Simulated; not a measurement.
A structure of Pb(Se,Te) alloy cell Pb8Se5Te3 (rock salt start) off equilibrium:

```
CELL_PARAMETERS angstrom
      0.00000     6.34152     6.34152
      6.34125     0.00027     6.34125
      6.34152     6.34152     0.00000
ATOMIC_POSITIONS crystal
  Pb 0.98707 0.01293 0.00000
  Pb 0.99341 0.01976 0.49341
  Pb 0.00000 0.48707 0.01292
  Pb 0.00000 0.48707 0.50000
  Pb 0.50000 0.01293 0.00000
  Pb 0.50000 0.01293 0.48708
  Pb 0.50659 0.48024 0.00659
  Pb 0.51292 0.48707 0.50000
  Se 0.25000 0.25000 0.25000
  Se 0.25000 0.25000 0.75000
  Te 0.25000 0.75000 0.25000
  Te 0.25000 0.75000 0.75000
  Se 0.75000 0.25000 0.25000
  Se 0.75000 0.25000 0.75000
  Se 0.75000 0.75000 0.25000
  Te 0.75000 0.75000 0.75000
```

The numbers are results of PBE (plane waves to 420 eV, PAW), not measurements. Scalar-relativistic, without spin–orbit coupling. Its k-point mesh 4×4×4, Fermi–Dirac width 0.01 eV.

**Question.** What forces act on the atoms (eV/Å, in the order given), and what is the pressure?

**Answer.** 
```
atom      Fx      Fy      Fz
----  ------  ------  ------
Pb1   -0.105   0.105  -0.001
Pb2   -0.099   0.099  -0.099
Pb3    0.001  -0.105   0.105
Pb4    0.105  -0.001   0.105
Pb5   -0.105   0.001  -0.105
Pb6   -0.001   0.105  -0.105
Pb7    0.099  -0.099   0.099
Pb8    0.105  -0.105   0.001
Se9    0.000   0.000   0.000
Se10   0.000   0.000   0.000
Te11   0.000   0.000   0.000
Te12   0.000   0.000   0.000
Se13   0.000   0.000   0.000
Se14   0.000   0.000   0.000
Se15   0.000   0.000   0.000
Te16   0.000   0.000   0.000
```

Pressure: 0.18 GPa.
